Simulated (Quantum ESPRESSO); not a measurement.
Quantum ESPRESSO is run on PtTe2 (P-3m1, 3 atoms in the cell), and the run fails. The aim is a self-consistent single point with DFT, PBE, plane waves, PSlibrary PAW (PBE) pseudopotentials.

Cell that was meant: a = 4.0506 Å, b = 4.0506 Å, c = 5.2466 Å, α = 90.00°, β = 90.00°, γ = 120.00°.

Part of the input:

```fortran
   calculation = 'scf',
   prefix = 'PtTe2',
   outdir = './tmp/',
   pseudo_dir = './pseudo',
   tprnfor = .true.,
   tstress = .true.,
/
```

Log, with long lists cut:

```
 %%%%%%%%%%%%%%%%%%%%%%%%%%%%%%%%%%%%%%%%%%%%%%%%%%%%%%%%%%%%%%%%%%%%%%%%%%%%%%
     Error in routine readpp (1):
     file ./pseudo/Te.pbe-n-kjpaw_psl.1.0.0.UPF not found
 %%%%%%%%%%%%%%%%%%%%%%%%%%%%%%%%%%%%%%%%%%%%%%%%%%%%%%%%%%%%%%%%%%%%%%%%%%%%%%

     stopping ...
```

Question: Read the log: what does the program object to, and what is the fix?

Answer: The fault is a wrong folder for the potentials. The files are not in the folder that the input names. To fix it, correct the folder. The program stopped before any SCF iteration.

An input that runs soundly differs in these lines (not the only fix; some lines may just follow from the change or write a value another way):
```diff
-   pseudo_dir = './pseudo',
+   pseudo_dir = './',
```

With that input, the run converged in 10 iterations: free energy E − TS -20035.7182 eV; Fermi level (on the code's own zero) 9.83 eV; pressure 4.42 GPa; largest force (vector length) 0.509 eV/Å (DFT, PBE, plane waves, PSlibrary PAW (PBE) pseudopotentials).

On the sound input: the starting cell has typed, rounded lattice constants, without a prior relaxation at this level. Its lattice was rescaled by a random factor within 2.5 % of one. Spin polarisation is off. With a pressure of about 4 GPa the cell is away from its equilibrium volume at this level.
